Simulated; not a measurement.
LiCl: response to strain

The parent structure is LiCl in the rock salt structure (space group Fm-3m, No. 225).

```yaml
crystal:
  lattice:
    - [0.00000, 2.57519, 2.57519]
    - [2.57519, 0.00000, 2.57519]
    - [2.57519, 2.57519, 0.00000]
  atoms:
    - { symbol: Li, position: [0.00000, 0.00000, 0.00000] }
    - { symbol: Cl, position: [0.50000, 0.50000, 0.50000] }
```

Cartesian axes are those of the cell as printed.

Strains are applied to the cell and any free atomic positions relax; under biaxial strain the out-of-plane vector relaxes too.

Calculations: plane-wave PAW DFT at the PBE level (unnamed code 420 eV), without spin-orbit coupling.

```json
[
 {"biaxial strain, plane normal [001], relaxed out of plane (%)": "-3", "out-of-plane strain (%)": "2.82"},
 {"biaxial strain, plane normal [001], relaxed out of plane (%)": "-2.5", "out-of-plane strain (%)": "2.31"},
 {"biaxial strain, plane normal [001], relaxed out of plane (%)": "-2", "out-of-plane strain (%)": "1.82"},
 {"biaxial strain, plane normal [001], relaxed out of plane (%)": "-1.5", "out-of-plane strain (%)": "?"},
 {"biaxial strain, plane normal [001], relaxed out of plane (%)": "-1", "out-of-plane strain (%)": "0.87"},
 {"biaxial strain, plane normal [001], relaxed out of plane (%)": "-0.5", "out-of-plane strain (%)": "0.43"},
 {"biaxial strain, plane normal [001], relaxed out of plane (%)": "0", "out-of-plane strain (%)": "0.00"}
]
```

Q: Fit ε⊥ = −νε + γε² (strains in %) to the rows shown and predict the withheld row.

A: Least squares on the printed values gives ν = 0.84 (the biaxial Poisson response) and γ = 0.033 (largest residual 0.00 %); this predicts 1.34 %, and the run gives 1.32 %, 0.02 lower.

Stability against distortions was not tested.
